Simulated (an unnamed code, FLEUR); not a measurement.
An unnamed-code input for a self-consistent single point of La3Ag (P6_3/mmc, 8 atoms in the cell) (DFT, LDA (PW92), plane waves, PAW files made with PBE):

Unnamed-code input:
```yaml
crystal:
  lattice:
    - [7.185792, 0.000000, 0.000000]
    - [-3.592896, 6.223078, 0.000000]
    - [0.000000, 0.000000, 5.377859]
  atoms:
    - { symbol: La, position_ang: [1.906265, 1.100582, 4.033394] }
    - { symbol: La, position_ang: [1.686631, 5.122496, 1.344465] }
    - { symbol: La, position_ang: [0.000000, 2.201165, 1.344465] }
    - { symbol: La, position_ang: [3.592896, 4.021913, 4.033394] }
    - { symbol: La, position_ang: [5.279527, 1.100582, 4.033394] }
    - { symbol: La, position_ang: [-1.686631, 5.122496, 1.344465] }
    - { symbol: Ag, position_ang: [3.592900, 2.074357, 1.344465] }
    - { symbol: Ag, position_ang: [-0.000004, 4.148721, 4.033394] }
kpoints:
  mp_grid:
    grid: [3, 3, 4]
hamiltonian:
  xc: lda
  pseudopotentials:
    paw: { folder: ./paw }
    kind: paw
scf:
  occupations:
    method: gaussian
    width: 0.0073 Ry
output:
  forces: true
  eigenvalues: true
  stress: true
```

Problem. Translate this input to FLEUR.

Solution. This is the input that was run; spellings and numerical settings could be chosen otherwise.

Input of the input generator:

```
La3Ag
&input film=f /
1.0000000000 0.0000000078 0.0000000000
-0.5000000068 0.8660253999 0.0000000000
0.0000000000 0.0000000000 0.7484017323
13.5791784121
1.0 1.0 1.0

8
57 0.3537100000 0.1768550000 0.7500000000
57 0.6462900000 0.8231450000 0.2500000000
57 0.1768550000 0.3537100000 0.2500000000
57 0.8231450000 0.6462900000 0.7500000000
57 0.8231450000 0.1768550000 0.7500000000
57 0.1768550000 0.8231450000 0.2500000000
47 0.6666666667 0.3333333333 0.2500000000
47 0.3333333333 0.6666666667 0.7500000000

&comp jspins=1 /
&exco xctyp='pz' /
&kpt div1=3 div2=3 div3=4 gamma=t /
&end /
```

```xml
<?xml version="1.0" encoding="UTF-8" standalone="no"?>
<fleurInput fleurInputVersion="0.39">
   <comment>
      La3Ag                                                                                               
   </comment>
   <calculationSetup>
      <cutoffs Kmax="3.8" Gmax="11.4" GmaxXC="11.4" numbands="0"/>
      <scfLoop itmax="80" minDistance="0.00001" maxIterBroyd="15" imix="Anderson" alpha="0.05" precondParam="0.0" spinf="2.0"/>
      <coreElectrons ctail="T" frcor="F" kcrel="0" coretail_lmax="0"/>
      <xcFunctional name="pz" relativisticCorrections="F"/>
      <magnetism jspins="1"/>
      <soc l_soc="F" theta="0.0" phi="0.0" spav="F"/>
      <expertModes spex="0" secvar="F"/>
      <geometryOptimization l_f="T" forcealpha="1.0" forcemix="BFGS" epsdisp="0.00001" epsforce="0.00001"/>
      <ldaU l_linMix="F" mixParam="0.05" spinf="1.0"/>
   </calculationSetup>
   <cell>
      <bzIntegration valenceElectrons="100.0" mode="gauss" fermiSmearingEnergy="0.00367493">
         <kPointListSelection listName="default-1"/>
         <!-- k-points included here -->
         <xi:include xmlns:xi="http://www.w3.org/2001/XInclude" href="kpts.xml"> </xi:include>
      </bzIntegration>
      <!-- symmetry operations included here -->
      <xi:include xmlns:xi="http://www.w3.org/2001/XInclude" href="sym.xml"> </xi:include>
      <bulkLattice scale="1.0">
         <bravaisMatrix>
            <row-1>   13.5791784120999992     0.0000001059175916     0.0000000000000000</row-1>
            <row-2>   -6.7895892983884130    11.7599134146523490     0.0000000000000000</row-2>
            <row-3>    0.0000000000000000     0.0000000000000000    10.1626806468264022</row-3>
         </bravaisMatrix>
      </bulkLattice>
   </cell>
   <atomSpecies>
      <species name="Lanthanum (La)" element="La" atomicNumber="57">
         <mtSphere radius="2.68" gridPoints="925" logIncrement="0.014"/>
         <atomicCutoffs lmax="10" lnonsphr="8"/>
         <electronConfig flipSpins="F">
            <coreConfig>(1s1/2) (2s1/2) (2p1/2) (2p3/2) (3s1/2) (3p1/2) (3p3/2) (4s1/2) (3d3/2) (3d5/2) (4p1/2) (4p3/2) (4d3/2) (4d5/2)</coreConfig>
            <valenceConfig>(5s1/2) (5p1/2) (5p3/2) (6s1/2) (5d3/2) (5d5/2)</valenceConfig>
            <stateOccupation state="(5d3/2)" spinUp="0.2" spinDown="0.2"/>
            <stateOccupation state="(5d5/2)" spinUp="0.3" spinDown="0.3"/>
         </electronConfig>
         <energyParameters s="6" p="6" d="5" f="4"/>
         <lo type="SCLO" l="0" n="5" eDeriv="0"/>
         <lo type="SCLO" l="1" n="5" eDeriv="0"/>
      </species>
      <species name="Silver (Ag)" element="Ag" atomicNumber="47">
         <mtSphere radius="2.68" gridPoints="925" logIncrement="0.014"/>
         <atomicCutoffs lmax="10" lnonsphr="8"/>
         <electronConfig flipSpins="F">
            <coreConfig>(1s1/2) (2s1/2) (2p1/2) (2p3/2) (3s1/2) (3p1/2) (3p3/2) (4s1/2) (3d3/2) (3d5/2)</coreConfig>
            <valenceConfig>(4p1/2) (4p3/2) (5s1/2) (4d3/2) (4d5/2)</valenceConfig>
            <stateOccupation state="(5s1/2)" spinUp="0.5" spinDown="0.5"/>
         </electronConfig>
         <energyParameters s="5" p="5" d="4" f="4"/>
         <lo type="SCLO" l="1" n="4" eDeriv="0"/>
         <lo type="HELO" l="2" n="5" eDeriv="0"/>
      </species>
   </atomSpecies>
   <atomGroups>
      <atomGroup species="Lanthanum (La)">
         <relPos label="                   1">.3537100000 .1768550000 -1.000/4.000</relPos>
         <relPos label="                   2">-.3537100000 -.1768550000 1.000/4.000</relPos>
         <relPos label="                   3">.1768550000 .3537100000 1.000/4.000</relPos>
         <relPos label="                   4">-.1768550000 -.3537100000 -1.000/4.000</relPos>
         <relPos label="                   5">-.1768550000 .1768550000 -1.000/4.000</relPos>
         <relPos label="                   6">.1768550000 -.1768550000 1.000/4.000</relPos>
         <force calculate="T" relaxXYZ="TTT"/>
      </atomGroup>
      <atomGroup species="Silver (Ag)">
         <relPos label="                   7">-1.000/3.000 1.000/3.000 1.000/4.000</relPos>
         <relPos label="                   8">1.000/3.000 -1.000/3.000 -1.000/4.000</relPos>
         <force calculate="T" relaxXYZ="TTT"/>
      </atomGroup>
   </atomGroups>
   <output dos="F" band="F" slice="F">
      <checks vchk="F" cdinf="F"/>
      <bandDOS minEnergy="-.5*Htr" maxEnergy="0.5*Htr" sigma="0.015" storeEVData="T"/>
      <vacuumDOS vacdos="F" integ="F" star="F" nstars="0" locx1="0.0" locy1="0.0" locx2="0.0" locy2="0.0" nstm="0" tworkf="0.0"/>
      <unfoldingBand unfoldBand="F" supercellX="1" supercellY="1" supercellZ="1"/>
      <plotting iplot="0" polar="F">
         <plot TwoD="T" vec1="  1.0  0.0  0.0" vec2="  0.0  1.0  0.0" vec3="  0.0  0.0  1.0" zero="  0.0  0.0  0.0" file="plot"/>
      </plotting>
      <chargeDensitySlicing numkpt="0" minEigenval="0.0" maxEigenval="0.0" nnne="0" pallst="F"/>
      <specialOutput eonly="F"/>
      <magneticCircularDichroism mcd="F" energyLo="-10.0" energyUp="0.0"/>
   </output>
  <!-- We include the file relax.xml here to enable relaxations (see documentation) -->
  <xi:include xmlns:xi="http://www.w3.org/2001/XInclude" href="relax.xml"> <xi:fallback/> </xi:include>
</fleurInput>
```

Basis settings and potentials, where a program has them, do not carry over. This input uses DFT, LDA (Perdew-Zunger), all-electron FLAPW (FLEUR), scalar-relativistic valence. LDA parametrisations can differ slightly between programs. The width in Ry is rounded to four decimals.

The starting cell comes from a database of computed structures (which also holds hypothetical and non-ambient phases and stackings), without a prior relaxation at this level. Its lattice was rescaled by a random factor within 2.5 % of one. For this run, on top of that: lattice scaled by 0.98.
